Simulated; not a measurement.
CdGa2Te4, response to strain

The parent structure is CdGa$_{2}$Te$_{4}$ (space group I-4, No. 82; a = 6.105 Å, c = 11.788 Å). Axes: x, y, z lie along a, b, c of the conventional cell.

Strains are applied to the cell and any free atomic positions relax.

Computed with PBEsol (PAW; 420 eV plane waves; spin-orbit coupling left out).

```csv
variant,smallest direct gap,band gap,shortest interatomic distance,electron mass
base,1.13 eV,1.13 eV,2.631 Å,"0.19 mₑ along c, 0.091 mₑ across (at Γ)"
uniaxial strain ε_zz = −3.00 %,?,1.08 eV,2.615 Å,"0.23 mₑ along k, 0.34 mₑ across (at M)"
uniaxial strain ε_zz = −2.25 %,?,?,2.619 Å,"0.23 mₑ along k, 0.34 mₑ across (at M)"
uniaxial strain ε_zz = −1.50 %,1.17 eV,1.11 eV,2.622 Å,"0.23 mₑ along k, 0.35 mₑ across (at M)"
uniaxial strain ε_zz = −0.75 %,?,1.13 eV,2.627 Å,"0.23 mₑ along k, 0.35 mₑ across (at M)"
```

What belongs in the blanks?


- uniaxial strain ε_zz = −3.00 %, smallest direct gap: 1.21 eV
- uniaxial strain ε_zz = −2.25 %, smallest direct gap: 1.19 eV
- uniaxial strain ε_zz = −2.25 %, band gap: 1.10 eV
- uniaxial strain ε_zz = −0.75 %, smallest direct gap: 1.15 eV

With Te present, leaving out spin-orbit coupling can change the band edges. Masses are band curvatures over ±0.01 Å⁻¹ around the edge. Along k means along the line from Γ to the band edge. Whether these cells are dynamically stable was not tested.
